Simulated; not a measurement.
Effect of 2 layers on LiH

Base system: LiH in the rock salt structure (space group Fm-3m, No. 225; a = 4.0071 Å). Axes: x, y, z lie along the cube axes.

Now apply this change: a free-standing slab of 2 layers (4 atoms, 2 a layer) is cut normal to the z axis, with 15 Å of vacuum and the in-plane cell held at bulk.

Method: Kohn–Sham DFT with the PBE functional, run with PAW and 420 eV plane waves, no spin-orbit coupling. Γ-centred 12×12×1 mesh, Fermi–Dirac width 0.05 eV, for the changed cell.

- Layer's space group (with vacuum) = P4/nmm (No. 129)
- Shortest interatomic distance = 1.950 Å (base 2.004 Å)
- Band gap = 2.28 eV (base 2.98 eV)
- Gap character = indirect, M → Γ
- Smallest direct gap = 3.75 eV (base 2.98 eV)
- Excess energy per area of both faces (slab less bulk energy over the cell's area: twice a surface energy) = 0.65 J/m²
- Thickness between the outermost nuclei = 2.01 Å

Final structure:

```
CELL_PARAMETERS angstrom
      2.83346     0.00000     0.00000
      0.00000     2.83346     0.00000
      0.00000     0.00000    17.00356
ATOMIC_POSITIONS crystal
  H  0.25000 0.75000 0.44081
  Li 0.75000 0.25000 0.44451
  H  0.75000 0.25000 0.55919
  Li 0.25000 0.75000 0.55549
```

Slab and bulk use different k-meshes, which limits the precision of the excess energy. No phonon test of stability was made. Labels are those of the standard path for the cell's own space group.
